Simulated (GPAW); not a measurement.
A self-consistent single point of ZrCrF6 (Fm-3m, 8 atoms in the cell) with GPAW.

Method: LDA (Perdew-Wang 92), GPAW PAW datasets LDA (gpaw-data 1.0.1) (plane waves; GPAW).

```
CELL_PARAMETERS angstrom
      0.00000     4.11266     4.11266
      4.11266     0.00000     4.11266
      4.11266     4.11266     0.00000
ATOMIC_POSITIONS crystal
  Zr 0.50000 0.50000 0.50000
  Cr 0.00000 0.00000 0.00000
  F  0.74565 0.25435 0.74565
  F  0.25435 0.74565 0.25435
  F  0.74565 0.25435 0.25435
  F  0.25435 0.74565 0.74565
  F  0.74565 0.74565 0.25435
  F  0.25435 0.25435 0.74565
```
Moments meant for the start (each program seeds them in its own way; μB, in the order of the atoms Zr Cr F F F F F F): 0.0 3.0 0.0 0.0 0.0 0.0 0.0 0.0.

Reference input (self-consistent single point, DFT PBEsol, plane waves, GPAW PAW datasets PBEsol (made by gpaw-setup)): spinpol = true; mode = pw; ecut = 900 eV; xc = PBEsol; kpts = 5 5 5; mesh shift (steps) = 0 0 0; occupations.name = fermi-dirac; occupations.width = 0.1 eV; nbands = -14; convergence.density = 1e-05 e/electron; convergence.energy = 1e-05 eV/electron; symmetry.symmorphic = false. This run's input differs from it in these lines:

```diff
@@ -22,3 +22,3 @@
             mode=PW(900),
-            xc='PBEsol',
+            xc='LDA',
             kpts=(5, 5, 5),
```

Its files differ too (potentials: GPAW PAW datasets LDA (gpaw-data 1.0.1)).

Output, abridged:

```
     iter     time        total  log10-change:  magmom
                         energy   eigst   dens
iter:   1 --:--:--   -60.740497                   +2.9839
iter:   2 --:--:--   -60.499819   -0.75  -1.11    +3.6937
iter:   3 --:--:--   -57.789371   -0.48  -1.15    +3.9970
iter:   4 --:--:--   -57.662743   -1.23  -1.42    +4.0021
iter:   5 --:--:--   -58.028367   -1.09  -1.50    +4.0012
   [... 6 lines left out ...]
iter:  12 --:--:--   -57.555752   -3.41  -2.58    +3.9990
iter:  13 --:--:--   -57.553288   -4.06  -2.95    +3.9994
iter:  14 --:--:--   -57.548854   -3.31  -3.01    +3.9997
   [... lines left out ...]
iter:  17 --:--:--   -57.549377c  -4.98  -3.38    +4.0000
iter:  18 --:--:--   -57.549243c  -5.60  -3.38    +4.0000
iter:  19 --:--:--   -57.549146c  -4.65  -3.41    +4.0000
iter:  20 --:--:--   -57.549140c  -5.73  -3.49    +4.0000
   [... 5 lines left out ...]
iter:  26 --:--:--   -57.549106c  -6.68  -4.35    +4.0000
iter:  27 --:--:--   -57.549102c  -6.72  -4.44    +4.0000
iter:  28 --:--:--   -57.549101c  -7.05  -4.59    +4.0000
iter:  29 --:--:--   -57.549100c  -7.39  -4.84    +4.0000
iter:  30 --:--:--   -57.549100c  -8.45c -4.98    +4.0000
iter:  31 --:--:--   -57.549100c  -8.37c -5.03c   +4.0000
Converged after 31 iterations.

Dipole moment: (0.000000, 0.000000, 0.000000) |e|*Ang

Total magnetic moment: (0.000000, 0.000000, 3.999979)
Local magnetic moments:
   0 Zr ( 0.000000,  0.000000,  0.062962)
   1 Cr ( 0.000000,  0.000000,  3.466671)
   2 F  ( 0.000000,  0.000000,  0.008969)
   3 F  ( 0.000000,  0.000000,  0.008969)
   4 F  ( 0.000000,  0.000000,  0.008969)
   5 F  ( 0.000000,  0.000000,  0.008969)
   6 F  ( 0.000000,  0.000000,  0.008969)
   7 F  ( 0.000000,  0.000000,  0.008969)

Energy contributions relative to reference atoms: (reference = -142506.998810)

Kinetic:        +34.725755
Potential:      -45.773207
External:        +0.000000
XC:             -46.665838
Entropy (-ST):   -0.110591
Local:           +0.219486
SIC:             +0.000000
--------------------------
Free energy:    -57.604395
   [... lines left out ...]
Fermi level: 2.60931
No gap
   [... lines left out ...]
  2 F    -0.00000   -0.20583    0.00000
  3 F    -0.00000    0.20583   -0.00000
  4 F     0.20583    0.00000    0.00000
  5 F    -0.20583    0.00000    0.00000
  6 F    -0.00000    0.00000   -0.20583
  7 F    -0.00000   -0.00000    0.20583

Stress tensor:
     0.047186     0.000000     0.000000
     0.000000     0.047186    -0.000000
     0.000000    -0.000000     0.047186
Stress (GPa, Voigt): [ 7.56  7.56  7.56 -0.    0.    0.  ]
```

The run converged in 31 iterations. GPAW prints stress with tension positive. Against the reference run the largest force goes from 0.174 to 0.206 eV/Å and the size of the net moment stays at 0.50 μB/atom.

At such cutoffs GPAW's stress carries a finite-basis (Pulay) error, which enters relaxed cells too; its log prints stress with tension positive.

The starting cell comes from a database of computed structures (which also holds hypothetical and non-ambient phases and stackings), without a prior relaxation at this level. Its lattice was rescaled by a random factor within 2.5 % of one. With one magnetic atom in the cell only a parallel order is possible. The missing gap belongs to this undistorted cubic structure: high-spin Cr(II) (d4) has one electron in a degenerate e_g pair, and the Jahn-Teller distortion that could split it is not allowed for here. It is no evidence that the compound is a metal.

Cost on one core of a shared machine: roughly 3 min.
